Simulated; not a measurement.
## A computed series for CsPbBr3: response to strain

Consider CsPbBr$_{3}$ in the cubic perovskite structure (space group Pm-3m, No. 221; a = 6.003 Å). Axes: x, y, z lie along the cube axes.

Strains are applied to the cell and any free atomic positions relax; under biaxial strain the out-of-plane vector relaxes too.

The values are results of Kohn–Sham DFT with the PBE functional, run with PAW and 420 eV plane waves, no spin-orbit coupling, not measurements.

| biaxial strain, plane normal [111], relaxed out of plane (%) | out-of-plane strain (%) |
|---|---|
| -2.5 | 3.34 |
| -2 | 2.62 |
| -1.5 | 1.96 |
| -1 | 1.30 |
| -0.5 | ? |
| 0 | 0.00 |

### Question
Fit ε⊥ = −νε + γε² (strains in %) to the rows shown and predict the withheld row.

### Answer
Least squares on the printed values gives ν = 1.26 (the biaxial Poisson response) and γ = 0.028 (largest residual 0.02 %); this predicts 0.64 %, and the run gives 0.65 %, in agreement.

No phonon test of stability was made. Many cubic perovskites are stable only at high temperature; tilts and polar distortions were not tested. This is not the structure that CsPbBr3 has at room temperature and ambient pressure.
